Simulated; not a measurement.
Structure of amorphous Hf10Si10O42 on silicon (001) (periodic cell): The frame is taken from a snapshot of dynamics held at 1300 K (mean kinetic temperature of the stretch 1323 K), run with the CHGNet potential and a short-range wall. O atoms were pushed apart under 1.9 Å during the dynamics, to hinder bonds among them. The film was packed at a set density and make-up, and crystal atoms are held in the hot stages. The stretch lasted under a few ps.

```xyz
102
Lattice="7.7358 0.0000 0.0000 0.0000 7.7358 0.0000 0.0000 0.0000 29.1631" Properties=species:S:1:pos:R:3 pbc="T T T"
Si     0.5565     1.0135    29.0439
Si     7.5715     4.4260     0.8953
Si     3.8224     1.5827     0.5896
Si     3.7472     6.1385     0.9387
Si     1.6008     1.9578     1.8343
Si     1.6990     5.5965     1.7843
Si     5.9776     1.8149     1.0293
Si     5.8091     5.7863     1.9871
Si     1.9339     0.0000     3.0350
Si     1.9339     3.8679     3.0350
Si     5.8018     0.0000     3.0350
Si     5.8018     3.8679     3.0350
Si     0.0000     0.0000     4.4025
Si     0.0000     3.8679     4.4025
Si     3.8679     0.0000     4.4025
Si     3.8679     3.8679     4.4025
Si     0.0000     1.9339     5.7700
Si     0.0000     5.8018     5.7700
Si     3.8679     1.9339     5.7700
Si     3.8679     5.8018     5.7700
Si     1.9339     1.9339     7.1375
Si     1.9339     5.8018     7.1375
Si     5.8018     1.9339     7.1375
Si     5.8018     5.8018     7.1375
Si     1.9339     0.0000     8.5050
Si     1.9339     3.8679     8.5050
Si     5.8018     0.0000     8.5050
Si     5.8018     3.8679     8.5050
Si     0.0000     0.0000     9.8725
Si     0.0000     3.8679     9.8725
Si     3.8679     0.0000     9.8725
Si     3.8679     3.8679     9.8725
Si     0.1642     1.9563    11.2385
Si     0.3466     5.5294    11.1992
Si     4.1097     1.9363    11.3690
Si     4.1040     5.8161    11.2947
Si     2.0786     2.8338    12.4574
Si     2.1220     5.2599    12.5399
Si     6.0033     2.1231    12.3741
Si     5.9890     5.9938    12.5197
Hf     6.1766     0.7384    19.7416
Hf     3.4414     3.6323    24.0730
Hf     6.7643     6.2550    27.7035
Hf     2.8523     6.4857    27.7171
Hf     1.4860     3.9719    15.3616
Hf     7.4506     4.2868    24.0534
Hf     6.7458     2.1314    17.0083
Hf     4.1034     6.8320    18.2289
Hf     5.0974     4.5126    15.4400
Hf     3.1019     5.7988    20.9819
Si     3.7547     3.3211    27.0945
Si     7.2947     7.2181    24.2808
Si     6.9709     0.7538    14.1729
Si     3.5315     3.7973    18.2440
Si     5.4227     3.5217    21.7212
Si     1.6943     1.4124    18.0498
Si     6.8595     3.1839    27.2857
Si     2.3901     0.6498    23.3882
Si     7.5439     5.7238    21.3647
Si     4.5863     6.6872    25.1618
O      4.8430     6.1560    16.5392
O      5.3059     0.6167    17.9919
O      6.3455     4.8306    21.2583
O      0.8610     7.1734    28.4288
O      7.4070     6.4630    22.8104
O      2.7071     4.4754    16.9808
O      5.7587     7.6659    24.4148
O      3.8109     5.0388    19.4114
O      3.0468     1.9845    22.9709
O      1.1947     2.2328    16.7264
O      0.8941     0.5587    24.0730
O      2.7137     2.3502    18.9853
O      6.9031     3.9851    16.1891
O      6.0200     7.2062    13.7788
O      2.7018     4.5156    27.1539
O      6.5894     0.3429     0.1768
O      4.7324     6.8856    26.7408
O      3.2161     2.3653    28.3262
O      2.3378     7.6515    17.9458
O      4.3389     7.2523    20.2622
O      7.1740     3.1781    25.6802
O      7.6820     4.4810    28.0101
O      7.5062     1.9159    27.8961
O      0.2046     1.1511    18.7312
O      5.9821     1.3245    15.4962
O      4.0074     4.2364    22.0002
O      4.8434     3.4872    17.4585
O      4.4647     5.1000    24.8404
O      1.2762     5.1243    21.1693
O      2.5861     7.2101    22.2677
O      5.2777     3.7420    27.4044
O      3.6541     2.3830    25.5510
O      2.0851     5.4792    14.2755
O      3.6813     0.0750    29.1024
O      3.1958     7.4179    24.7798
O      7.2374     6.0622    25.5940
O      6.2216     3.0190    22.9874
O      7.3887     7.0664    20.3010
O      1.5551     4.1871    23.9839
O      2.1539     2.8104    14.1766
O      5.5248     2.1972    20.8040
O      5.8338     4.5588    13.5523
```

Computed with PBE, scalar-relativistic without spin-orbit coupling (plane waves to 420 eV, PAW). Sampling: a 2×2×1 Γ-centred mesh; Fermi-Dirac width 0.1 eV; no spin polarisation.

What static pressure (without the ions' kinetic part) does the frame have on this sampling and cutoff?

2.03 GPa

Give the DFT forces beside those of the CHGNet potential, and the mean absolute difference of the components.


```
atom     Fx     Fy     Fz  Fx CHGNet  Fy CHGNet  Fz CHGNet
----  -----  -----  -----  ---------  ---------  ---------
Si1   -2.64  -1.12   1.34      -1.85      -1.22       0.07
Si2   -0.40  -0.09   0.27      -0.14       0.66       0.10
Si3   -2.77   1.88  -0.31      -1.78       1.31      -0.49
Si4    0.84  -0.12  -1.23       0.36      -0.39      -0.55
Si5    1.08  -1.06  -1.50       0.69      -0.94      -0.99
Si6   -0.58   2.68  -0.92      -0.09       1.91      -0.63
Si7    1.01  -0.32   2.71       0.50      -1.20       1.10
Si8    0.31   0.04  -2.04      -0.33       0.01      -1.75
Si9   -0.64  -0.85   0.30      -0.53      -0.52       0.27
Si10   0.25  -1.16   2.21       0.39      -1.15       1.72
Si11   0.22   2.16   0.15       0.32       1.50       0.39
Si12  -0.29  -2.05   0.51      -0.19      -1.53       0.74
Si13   0.04  -0.01   0.21       0.04       0.01       0.07
Si14  -0.14   0.06   0.08       0.02      -0.01       0.28
Si15   0.11  -0.08   0.01      -0.04       0.08      -0.02
Si16   0.21  -0.30   0.13      -0.01      -0.04       0.15
Si17   0.01  -0.05   0.00       0.00       0.00       0.01
Si18  -0.04   0.09   0.05       0.00       0.00       0.01
Si19  -0.07   0.09   0.01       0.00       0.02      -0.02
Si20  -0.21   0.06   0.03       0.00      -0.02      -0.01
Si21   0.14  -0.06  -0.01       0.00       0.00       0.01
Si22   0.09   0.01  -0.01       0.00       0.00       0.02
Si23   0.11   0.01   0.00       0.01       0.00       0.02
Si24   0.12  -0.12  -0.07       0.01       0.01       0.03
Si25  -0.13   0.07  -0.04      -0.03       0.03       0.04
Si26  -0.10   0.16  -0.08       0.06      -0.02      -0.07
Si27  -0.09   0.11   0.16      -0.02       0.00       0.01
Si28  -0.18   0.16  -0.04      -0.07       0.02      -0.03
Si29   0.86  -0.87   0.46       0.40      -0.40       0.23
Si30  -0.03  -2.01  -1.76      -0.16      -1.37      -1.23
Si31   0.07   0.14   0.60       0.15       0.07       0.32
Si32   0.60  -0.14   0.39       0.48      -0.01       0.15
Si33   0.90   0.30  -0.64       0.77       0.10      -0.41
Si34  -2.01   3.95   1.04      -1.33       2.46       0.74
Si35  -2.70   0.21  -1.54      -1.94       0.05      -0.94
Si36  -1.66   0.24  -0.96      -0.82       0.04      -0.55
Si37   0.70  -0.51  -0.69       0.37      -0.06       0.05
Si38   1.34  -0.36   0.73       0.92      -0.19       0.72
Si39   1.14   0.28   2.11       1.13       0.42       1.76
Si40   1.75  -0.90   2.24       0.63      -1.12       1.74
Hf41   0.06  -1.29   1.69       0.44      -1.73       1.56
Hf42  -1.40  -1.33  -0.44      -1.08      -1.24      -0.53
Hf43  -0.92   1.81   2.07       0.06       1.48       0.32
Hf44   0.10  -0.99   0.34      -0.47      -0.14      -0.47
Hf45  -2.21   2.18   3.88      -2.06       2.25       3.05
Hf46  -2.04  -1.18   2.86      -1.68      -1.05       1.82
Hf47  -0.64   0.41   0.40      -0.43       0.46       0.76
Hf48  -1.21   0.52  -2.20      -0.76       0.26      -1.15
Hf49   0.72   1.60   0.99       0.57       1.19       0.89
Hf50  -0.88   2.18   5.20      -0.95       2.30       4.84
Si51  -1.61  -3.37  -0.56      -1.32      -3.14      -1.55
Si52   1.99   1.29   0.11       2.24       1.44      -0.33
Si53  -0.06   1.03  -0.29      -1.10       0.60      -0.41
Si54  -3.00  -1.64   0.62      -2.71      -1.11       1.51
Si55   1.55  -0.90  -1.49       1.27      -0.64      -1.31
Si56   0.26  -0.32   1.07       0.26      -0.64       1.27
Si57  -0.12   2.30  -1.61      -0.40       1.88      -2.46
Si58   0.99  -5.31   2.00       0.69      -5.16       1.54
Si59   3.55   6.40  -3.26       3.71       6.20      -2.66
Si60  -0.74   2.07  -2.11      -1.09       1.87      -2.21
O61    0.36  -1.43  -1.05       0.17      -1.26      -0.74
O62    1.08   1.23  -0.22       0.98       1.38      -0.36
O63   -3.81  -3.55  -1.14      -4.04      -3.62      -1.12
O64    1.38   0.05  -2.08       0.87      -0.03      -1.31
O65   -0.12  -1.48   2.49      -0.20      -1.29       2.44
O66   -0.81   0.13   0.46      -0.97       0.06       0.08
O67   -0.47   0.11  -0.14      -0.49      -0.06       0.05
O68    0.60  -3.78  -5.28       0.43      -3.57      -4.90
O69    0.25   0.97  -0.46       0.48       1.36      -0.43
O70   -0.77  -0.36  -0.11      -0.54      -0.18      -0.51
O71   -2.71  -0.51   0.79      -2.63      -0.81       1.07
O72    0.95   2.55  -1.55       0.97       2.52      -1.51
O73    1.38  -0.09  -0.93       1.26      -0.17      -0.74
O74   -0.73  -2.60  -1.84       0.14      -1.09      -0.81
O75   -0.07   2.61  -0.63       0.04       2.29      -0.10
O76    1.03  -0.46  -0.50       0.27       0.46       0.50
O77    0.94  -0.64   2.29       0.94      -0.44       2.34
O78    0.83  -0.14  -0.29       0.79      -0.34       0.31
O79    0.17   0.31  -0.33       0.26       0.23      -0.50
O80    1.50   0.66  -1.01       1.34       0.72      -1.30
O81   -0.03   0.68  -0.45       0.03       0.60      -0.09
O82   -0.52   0.36  -0.36      -0.44       0.00       0.05
O83    1.54  -1.06  -0.98       1.28      -0.81       0.00
O84   -0.85   1.68  -0.81      -0.84       1.78      -1.10
O85    0.30   0.15  -0.05       0.53      -0.21      -0.68
O86   -0.63   0.43   0.48      -0.61       0.30       0.38
O87    3.06  -2.08  -0.55       2.78      -1.78      -0.79
O88    1.85   1.15  -0.39       1.51       0.76      -0.20
O89   -0.94  -1.10  -0.56      -0.75      -1.11      -0.50
O90   -0.29   0.63   0.37      -0.30       0.69       0.28
O91    2.10  -0.03   0.15       1.59       0.01       0.48
O92    0.29   2.23   3.01       0.42       2.36       3.03
O93   -0.12   0.33  -1.29      -0.12       0.46      -0.56
O94   -0.49  -2.28   0.49      -0.04      -1.79       0.08
O95   -0.97   1.03  -1.13      -0.91       0.82      -0.61
O96    1.25   0.41  -1.93       1.13       0.43      -1.48
O97    0.64   0.69   2.66       1.03       0.79       2.91
O98    0.02  -2.86   1.99      -0.46      -2.28       1.74
O99    1.24   0.07  -0.15       0.71       0.12      -0.06
O100   1.24  -3.00  -2.27       1.14      -3.02      -2.17
O101  -0.62   1.79  -0.37      -0.56       1.16      -0.70
O102  -0.67   1.19   0.49      -0.26       0.97      -0.05
```
(forces in eV/Å)
Mean absolute difference 0.297 eV/Å against an r.m.s. DFT component of 1.45 eV/Å.
